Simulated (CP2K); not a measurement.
```
KZnF3
1.0
    3.95021     0.00000     0.00000
    0.00000     3.95021     0.00000
    0.00000     0.00000    18.07110
K Zn F
2 2 6
Direct
  0.00000   0.00000   0.44401
  0.00000   0.00000   0.66798
  0.50000   0.50000   0.33202
  0.50000   0.50000   0.55599
  0.50000   0.50000   0.44401
  0.00000   0.50000   0.33202
  0.50000   0.00000   0.33202
  0.50000   0.50000   0.66798
  0.00000   0.50000   0.55599
  0.50000   0.00000   0.55599
```

Level of theory: PBE, GPW, DZVP-MOLOPT-SR-GTH basis, GTH-PBE potentials (GTH_POTENTIALS) run with CP2K.

The set-up and first iterations of a CP2K log for a (100) slab of KZnF3 (cut from a parent of space group no. 221; 10 atoms in the cell):

```
 GLOBAL| Method name                                                        CP2K
 GLOBAL| Project name                                                       calc
 GLOBAL| Run type                                                   ENERGY_FORCE

 TOTAL NUMBERS AND MAXIMUM NUMBERS

  Total number of            - Atomic kinds:                                   3
                             - Atoms:                                         10
                             - Shell sets:                                    10
                             - Shells:                                        56
                             - Primitive Cartesian functions:                 54
                             - Cartesian basis functions:                    174
                             - Spherical basis functions:                    156

  Maximum angular momentum of- Orbital basis functions:                        3
   [... lines left out ...]
                        max_diis:                                              4
                        eps_scf:                                        1.00E-06
                        eps_diis:                                       1.00E-01
                        eps_eigval:                                     1.00E-05
                        level_shift [a.u.]:                             0.000000
                        added MOs                                        14    0
                        Mixing method:                            BROYDEN_MIXING
                                                charge density mixing in g-space
                        Smear method:                                   GAUSSIAN
                        Smearing width (sigma) [a.u.]:                  7.35E-03
                        Accuracy threshold:                             1.00E-10
                        No outer SCF

 Extrapolation method: initial_guess

 Number of electrons:                                                         84
 Number of occupied orbitals:                                                 42
 Number of molecular orbitals:                                                56

 Number of orbital functions:                                                156
 Number of independent orbital functions:                                    156
 SCF WAVEFUNCTION OPTIMIZATION

  Step     Update method      Time    Convergence         Total energy    Change
     1 NoMix/Diag. 0.20E+00      -     2.02396318      -323.5202952863 -3.24E+02
     2 Broy./Diag. 0.20E+00      -     0.05256596      -313.8542000247  9.67E+00
     3 Broy./Diag. 0.20E+00      -     0.05837406      -319.7833901305 -5.93E+00
     4 Broy./Diag. 0.20E+00      -     0.01011833      -323.4093054814 -3.63E+00
     5 Broy./Diag. 0.20E+00      -     0.02507780      -322.9515062321  4.58E-01
     6 Broy./Diag. 0.20E+00      -     0.00231636      -323.4172462014 -4.66E-01
```

Task: How does the run end?

Result: The run converged in 28 iterations. Its thresholds were met; that alone does not show that basis and mesh suffice. It ends on: free energy E − TS -8801.5121 eV; top of the valence band (on the code's own zero) -1.45 eV; gap on the k-point mesh 2.98 eV; pressure averaged over the cell with its vacuum 2.98 GPa; largest force (vector length) 0.469 eV/Å. The log goes on:

```
   [... 18 lines left out ...]
    25 Broy./Diag. 0.20E+00      -     0.00001009      -323.4495988452  4.92E-07
    26 Broy./Diag. 0.20E+00      -     0.00000826      -323.4496149705 -1.61E-05
    27 Broy./Diag. 0.20E+00      -     0.00000591      -323.4496036688  1.13E-05
    28 Broy./Diag. 0.20E+00      -     0.00000079      -323.4495943370  9.33E-06
  *** SCF run converged in    28 steps ***

  Overlap energy of the core charge distribution:               0.00000000309321
  Self energy of the core charge distribution:               -659.42357529843480
  Core Hamiltonian energy:                                    187.74045556572631
  Hartree energy:                                             203.42290604391511
  Exchange-correlation energy:                                -55.18938065134868
  Smearing free energy correction:                             -0.00000000000000
  Fermi energy:                                                -0.00869090786459

  Total energy:                                              -323.44959433704895
  Total energy (extrapolated to sigma->0):                   -323.44959433704895

 ENERGY| Total FORCE_EVAL ( QS ) energy [hartree]           -323.449602543169760

 FORCES| Atomic forces [hartree/bohr]
 FORCES|   Atom     x               y               z               |f|
   [... lines left out ...]
 FORCES| Total atomic force                                       1.27057444E-03

 STRESS| Analytical stress tensor [bar]
 STRESS|                        x                   y                   z
 STRESS|      x        3.24616998363E+04   4.22175816086E-04   8.84720956863E-05
 STRESS|      y        4.22175816086E-04   3.24617001339E+04   8.83233127496E-05
 STRESS|      z        8.84720956863E-05   8.83233127496E-05   2.43513638785E+04
 STRESS| 1/3 Trace                                             2.97582546162E+04
```

For comparison: a first run was changed to give this one (lattice scaled in the plane by 0.98), and from it to this one the free energy rises by 15.2 meV/atom, the largest force goes from 0.492 to 0.469 eV/Å and the gap on the mesh goes from 2.969 to 2.984 eV.

The starting cell comes from a database of computed structures (which also holds hypothetical and non-ambient phases and stackings), without a prior relaxation at this level. The slab is cut from that crystal, and its faces are unrelaxed. Its lattice was rescaled in the plane by a random factor within 2.5 % of one. For this run, on top of that: lattice scaled in the plane by 0.98. Spin polarisation is off, though cut faces can carry moments; a gap of a slab can lie between surface states. The two faces of this cut differ, and no dipole correction was used. Values carry the incompleteness of an atom-centred basis.

The run was DFT PBE, GPW, DZVP-MOLOPT-SR-GTH basis, GTH-PBE potentials (GTH_POTENTIALS). Main settings of its input:

- CUTOFF: 600 Ry
- REL_CUTOFF: 50 Ry
- SMEAR/METHOD: GAUSSIAN
- SIGMA: 0.2 eV
- KPOINTS/SCHEME: MONKHORST-PACK 4 4 1
- GAMMA_CENTERED: T
- XC_FUNCTIONAL: PBE
- K/BASIS_SET: DZVP-MOLOPT-SR-GTH
- K/POTENTIAL: GTH-PBE-q9
- Zn/BASIS_SET: DZVP-MOLOPT-SR-GTH
- Zn/POTENTIAL: GTH-PBE-q12
- F/BASIS_SET: DZVP-MOLOPT-SR-GTH
